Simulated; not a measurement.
## PbO2: response to strain

The parent structure is PbO2 in the rutile structure (space group P4_2/mnm, No. 136).

```
PbO2
1.0
    4.99830     0.00000     0.00000
    0.00000     4.99830     0.00000
    0.00000     0.00000     3.41149
Pb O
2 4
Cartesian
  0.00000   0.00000   0.00000
  2.49915   2.49915   1.70575
  1.53757   1.53757   0.00000
  4.03672   0.96158   1.70575
  0.96158   4.03672   1.70575
  3.46073   3.46073   0.00000
```

Strains are applied to the cell and any free atomic positions relax.

All numbers come from PBEsol (plane waves to 420 eV, PAW, no SOC).

Notes on the quantities. pressure: mean of the normal stresses, compression positive.

```
isotropic strain (%)  pressure (GPa)
--------------------  --------------
-3                              15.8
-2.4                            12.0
-1.8                             8.6
-1.2                             5.4
-0.6                               ?
0                                0.0
```

Task: Fit P = P₀ − Bδ + Cδ² with δ = (1 + ε)³ − 1 to the rows shown and predict the withheld row.

Result: Least squares on the printed values gives P₀ = 0.0 GPa, B = 132 GPa (at held cell shape), C = 558 GPa (largest residual 0.0 GPa); this predicts 2.5 GPa, and the run gives 2.6 GPa, in agreement.

The mesh was chosen for an insulator and is coarse for the gapless case. No phonon test of stability was made. The final runs are not spin-polarised.

The program is a code for electronic structure.
